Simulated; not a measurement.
**Smallest direct gap on the k points sampled of corundum Ga2O3 (metastable phase) at several levels of theory**

No measured value is used here.

| level (code) | value (eV) |
|---|---|
| LDA+SOC | 3.06 |
| BLYP | 3.22 |
| PBE+SOC | 3.13 |
| PBEsol+SOC | 3.06 |
| RPBE | 3.21 |
| r²SCAN+SOC | 3.83 |
| B3LYP (VWN-RPA form) | 5.20 |
| dielectric-dependent PBE hybrid | 5.41 |
| HSE06+SOC | 4.89 |
| PBE0+SOC | 5.60 |
| r²SCAN0 | 6.12 |
| Hartree–Fock | 14.15 |

At these levels the smallest gap is indirect and lower: LDA+SOC 2.81, BLYP 2.97, PBE+SOC 2.88, PBEsol+SOC 2.80, RPBE 2.96, r²SCAN+SOC 3.58, B3LYP (VWN-RPA form) 4.96, dielectric-dependent PBE hybrid 5.17, HSE06+SOC 4.65, PBE0+SOC 5.36, r²SCAN0 5.87, Hartree–Fock 13.94 eV. Computed values are for a static lattice. Spin–orbit coupling is included only where a level's name says +SOC; with heavier elements it mostly lowers gaps and can invert bands.  The dielectric-dependent PBE hybrid took an exact-exchange fraction of 0.231 (1/ε∞ as computed). All values are at the measured cell (atoms relaxed with PBEsol). Cutoffs and k meshes differ between the levels. The program's density-functional and Hartree–Fock values are scalar-relativistic unless marked +SOC, with PAW data made under PBE.

The program is an electronic-structure code.
